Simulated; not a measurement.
This concerns the formation energy of InAs (Imm2) from the elements. Reaction: As (R-3m) + In (I4/mmm) → InAs (Imm2). Negative: the products are lower in energy. The value is per atom of the solid.

InAs (Imm2), 4 atoms in the cell, strained: lattice held at the given values, k-point mesh 5×7×7 on the run's own vectors.
```yaml
crystal:
  lattice:
    - [5.74450, 0.00000, 0.00000]
    - [0.00000, 4.06197, 0.00000]
    - [0.00000, 0.00000, 4.51743]
  atoms:
    - { symbol: In, position: [0.98832, 0.00000, 0.00000] }
    - { symbol: As, position: [0.26168, 0.50000, 0.00000] }
    - { symbol: In, position: [0.48832, 0.50000, 0.50000] }
    - { symbol: As, position: [0.76168, 0.00000, 0.50000] }
```

As (R-3m), 2 atoms in the cell, k-point mesh 12×12×12 on the run's own vectors. Conventional cell: a = b = 3.7842 Å, c = 10.1021 Å, α = β = 90.00°, γ = 120.00°.

In (I4/mmm), 1 atom in the cell, k-point mesh 24×24×24 on the run's own vectors. Conventional cell: a = b = 3.374 Å, c = 4.582 Å, α = β = γ = 90.00°.

Computed with an electronic-structure code (plane waves, PAW), its PAW set soft_1, cutoff 420 eV, 500 eV for r2SCAN. The structures are at rest with PBE+D3(BJ), within the held lattices; other levels are single points on them. HSE06 runs on coarser k-point meshes, mended by the PBE difference between the two meshes. Some cells are metallic or hold partly filled levels, where a hybrid on a coarse mesh is less sure. Neutral cells; Fermi-Dirac smearing of at most 0.10 eV in the solids, energies taken to zero width. The lattices are those relaxed with PBE+D3(BJ) or held as stated, so at other levels the solids can be strained, which adds to the spread. A dispersion term (D3(BJ), or D4 for r2SCAN) was computed beside these levels and is taken off wherever the name lacks it. Space groups of crystals are read within 0.01 Å. No zero-point or thermal terms. The runs are scalar-relativistic, without spin-orbit coupling.

### Question
Estimate the value that PBE returns for this input.

### Answer
-0.15 eV/atom, for As (R-3m) + In (I4/mmm) → InAs (Imm2).

### Question
What do the other levels give, and how wide is the spread?

### Answer
| Level | value (eV/atom) | less PBE |
|---|---|---|
| PBE+D3(BJ) | -0.11 | 0.04 |
| r2SCAN+D4 | -0.32 | -0.17 |
| HSE06 | -0.29 | -0.14 |

The levels shown span 0.21 eV/atom, from r2SCAN+D4 (-0.32) to PBE+D3(BJ) (-0.11).

The program is a quantum-chemistry and plane-wave code.
